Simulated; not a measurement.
Input for (ZnS)6/(CdS)6 wurtzite (0001) superlattice on CdS -2.0% (ZnS held in this type, which need not be the stable form):

Input:
```yaml
crystal:
  lattice:
    - [4.112366181, 0.0, 0.0]
    - [-2.05618309, 3.561413621, 0.0]
    - [0.0, 0.0, 38.728174084]
  atoms:
    - { symbol: Zn, position: [0.3333333, 0.6666667, 0.0] }
    - { symbol: S, position: [0.3333333, 0.6666667, 0.0581039] }
    - { symbol: Zn, position: [0.6666667, 0.3333333, 0.0772658] }
    - { symbol: S, position: [0.6666667, 0.3333333, 0.1353697] }
    - { symbol: Zn, position: [0.3333333, 0.6666667, 0.1545316] }
    - { symbol: S, position: [0.3333333, 0.6666667, 0.2126355] }
    - { symbol: Zn, position: [0.6666667, 0.3333333, 0.2317974] }
    - { symbol: S, position: [0.6666667, 0.3333333, 0.2899013] }
    - { symbol: Zn, position: [0.3333333, 0.6666667, 0.3090632] }
    - { symbol: S, position: [0.3333333, 0.6666667, 0.3671671] }
    - { symbol: Zn, position: [0.6666667, 0.3333333, 0.386329] }
    - { symbol: S, position: [0.6666667, 0.3333333, 0.4444329] }
    - { symbol: Cd, position: [0.3333333, 0.6666667, 0.4666043] }
    - { symbol: S, position: [0.3333333, 0.6666667, 0.5338338] }
    - { symbol: Cd, position: [0.6666667, 0.3333333, 0.5560052] }
    - { symbol: S, position: [0.6666667, 0.3333333, 0.6232346] }
    - { symbol: Cd, position: [0.3333333, 0.6666667, 0.6454061] }
    - { symbol: S, position: [0.3333333, 0.6666667, 0.7126355] }
    - { symbol: Cd, position: [0.6666667, 0.3333333, 0.7348069] }
    - { symbol: S, position: [0.6666667, 0.3333333, 0.8020364] }
    - { symbol: Cd, position: [0.3333333, 0.6666667, 0.8242078] }
    - { symbol: S, position: [0.3333333, 0.6666667, 0.8914372] }
    - { symbol: Cd, position: [0.6666667, 0.3333333, 0.9136086] }
    - { symbol: S, position: [0.6666667, 0.3333333, 0.9808381] }
basis:
  ecutwfc: 420
  ecutrho_ratio: 4
  xc_grid: 2
kpoints:
  mp_grid: { grid: [9, 9, 1] }
hamiltonian:
  xc: pbe
  dispersion: none
  pseudopotentials: { kind: paw }
scf:
  n_extra_bands: 20
  occupations: { method: fermi_dirac, width: 0.01 }
output:
  forces: true
  stress: true
  eigenstates:
    kpoints:
      - [0, 0, 0]
      - [0, 0, 0.5]
      - [0.333333333333, 0.333333333333, 0]
      - [0.5, 0, 0]
    e_range: [-4.0, 6.0]
    localisation: true
relax:
  f_tol: 0.02
  max_steps: 60
  cell: { fix: [a, b, angles], stress_tol: 0.08 }
```

Calculation: PBE (plane waves to 420 eV, PAW). Spin–orbit coupling is left out. Its k-point mesh 9×9×1, Fermi–Dirac width 0.01 eV.

### Question
Write the closing report of this run, without the band table and long remarks, to eight decimals at most.

### Answer
```
SCF converged after 6 iterations
Free energy (F): -80282.378615 eV
Harris-Foulkes:  -80282.378615 eV  (|F-HF|=8.77e-9)
Internal energy: -80282.378615 eV  (E = F + TS)
E sigma→0 (E₀):  -80282.378615 eV
Fermi energy:    6.249499 eV
--- Per-component energies (eV) ---
  E_band       = -3202.723158
  E_kinetic    = 5081.861247
  E_local      = -46676.486146  (includes V_loc(G=0)·N_el)
  E_nonlocal   = 4236.660029
  E_hartree    = 21267.388767
  E_xc         = -3038.567486
  E_vxc        = -2676.923259  (∫ρ·V_xc dr)
  E_paw        = -42683.008644  (= ΣΔE_a)
  E_vpaw       = -5702.610892  (= ΣTr[D̂ρ^β])
  E_aug_tail   = -0.002078  (compensation charges beyond the density's cutoff)
  E_ewald      = -18470.224302
  E_smearing   = 0.000000  (= −TS)
  E_closure    = 0.000000  (closes the sum)
  Σ components = -80282.378615   (vs F -80282.378615, Δ=0.00e0)
--- Forces (eV/Å), atoms counted from 1 ---
  atom   1  Zn    0.00000000     0.00000000    -0.00042026
  atom   2  S     0.00000000     0.00000000    -0.00115916
  atom   3  Zn     0.00000000    0.00000000     0.00102577
  atom   4  S      0.00000000    0.00000000    -0.00079010
  atom   5  Zn    0.00000000     0.00000000     0.00112224
  atom   6  S     0.00000000     0.00000000    -0.00133574
  atom   7  Zn     0.00000000    0.00000000     0.00085815
  atom   8  S      0.00000000    0.00000000    -0.00157716
  atom   9  Zn    0.00000000     0.00000000     0.00088099
  atom  10  S     0.00000000     0.00000000     0.00065854
  atom  11  Zn     0.00000000    0.00000000    -0.00042959
  atom  12  S      0.00000000    0.00000000     0.00823531
  atom  13  Cd    0.00000000     0.00000000    -0.00112486
  atom  14  S     0.00000000     0.00000000    -0.00818413
  atom  15  Cd     0.00000000    0.00000000    -0.00067804
  atom  16  S      0.00000000    0.00000000     0.00279530
  atom  17  Cd    0.00000000     0.00000000     0.00102593
  atom  18  S     0.00000000     0.00000000     0.00027262
  atom  19  Cd     0.00000000    0.00000000     0.00065854
  atom  20  S      0.00000000    0.00000000    -0.00078419
  atom  21  Cd    0.00000000     0.00000000     0.00051886
  atom  22  S     0.00000000     0.00000000     0.00091475
  atom  23  Cd     0.00000000    0.00000000     0.00015180
  atom  24  S      0.00000000    0.00000000    -0.00263445
  max |Σ_I F_I| component: 1.14e-6 eV/Å
--- Stress (GPa, compression-positive) ---
       -2.573802       0.000000       0.000000
       0.000000      -2.573802      0.000000
        0.000000      0.000000      -0.001192
  P = ⅓ Tr σ = -1.7163 GPa (-17.163 kbar)
--- Relaxed structure (6 steps of the walk, 6 accepted, 1 SCFs on fresh bases) ---
  F+E_penalty+E_count = -80282.37861509 eV   max|allowed force component| = 8.235e-3 eV/Å   (the final SCF, on the basis selected at the relaxed cell)
  cell:  # Å, volume = 572.0432 Å³
    - [4.11236620, 0.0, 0.0]
    - [-2.05618310, 3.56141360, 0.0]
    - [0.0, 0.0, 39.05841620]
  atoms:
    - { symbol: Zn, position: [0.33333333, 0.66666667, -0.00294279] }
    - { symbol: S, position: [0.33333333, 0.66666667, 0.05757620] }
    - { symbol: Zn, position: [0.66666667, 0.33333333, 0.07471869] }
    - { symbol: S, position: [0.66666667, 0.33333333, 0.13528421] }
    - { symbol: Zn, position: [0.33333333, 0.66666667, 0.15247466] }
    - { symbol: S, position: [0.33333333, 0.66666667, 0.21303381] }
    - { symbol: Zn, position: [0.66666667, 0.33333333, 0.23022149] }
    - { symbol: S, position: [0.66666667, 0.33333333, 0.29077862] }
    - { symbol: Zn, position: [0.33333333, 0.66666667, 0.30797816] }
    - { symbol: S, position: [0.33333333, 0.66666667, 0.36852297] }
    - { symbol: Zn, position: [0.66666667, 0.33333333, 0.38555026] }
    - { symbol: S, position: [0.66666667, 0.33333333, 0.44593583] }
    - { symbol: Cd, position: [0.33333333, 0.66666667, 0.46918441] }
    - { symbol: S, position: [0.33333333, 0.66666667, 0.53473077] }
    - { symbol: Cd, position: [0.66666667, 0.33333333, 0.55814963] }
    - { symbol: S, position: [0.66666667, 0.33333333, 0.62364614] }
    - { symbol: Cd, position: [0.33333333, 0.66666667, 0.64706899] }
    - { symbol: S, position: [0.33333333, 0.66666667, 0.71258373] }
    - { symbol: Cd, position: [0.66666667, 0.33333333, 0.73601382] }
    - { symbol: S, position: [0.66666667, 0.33333333, 0.80153346] }
    - { symbol: Cd, position: [0.33333333, 0.66666667, 0.82495709] }
    - { symbol: S, position: [0.33333333, 0.66666667, 0.89047680] }
    - { symbol: Cd, position: [0.66666667, 0.33333333, 0.91400719] }
    - { symbol: S, position: [0.66666667, 0.33333333, 0.97976775] }
```

Cost: about 13 core-minutes (a rough figure).
